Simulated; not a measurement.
A calculation on WS₂ (R3m, No. 160, 3 atoms in the cell; start mp-9813; a measured phase of this formula has another space group) returned lattice constant a 3.147 Å, lattice parameter c 19.135 Å, equilibrium volume per atom 18.24 Å³/atom.

Question: Which level of theory produced these numbers?
A) r²SCAN-D4
B) r²SCAN+rVV10
C) PBEsol
D) PBE-D3(BJ)

Answer: C, PBEsol

The others give: r²SCAN-D4 3.173 Å, 18.814 Å, 18.23 Å³/atom; r²SCAN+rVV10 3.172 Å, 18.725 Å, 18.13 Å³/atom; PBE-D3(BJ) 3.157 Å, 18.126 Å, 17.39 Å³/atom.

Unless a cell is named, each level is at its own relaxed cell (PBE-D3(BJ) 17.39, PBEsol 18.24, r²SCAN-D4 18.23, r²SCAN+rVV10 18.13 Å³/atom).

The crystal itself was run without spin with r²SCAN-D4, r²SCAN+rVV10, PBEsol; a magnetic state was not tried in these runs.

Caveats: the relaxation could not lower the start's symmetry, so the cell can be a saddle point above a distorted one (r²SCAN-D4, r²SCAN+rVV10, PBE-D3(BJ), PBEsol). The program's density-functional and Hartree–Fock values are scalar-relativistic unless marked +SOC, with PAW data made under PBE.

A start named mp-… is a Materials Project structure, which need not be a measured phase.
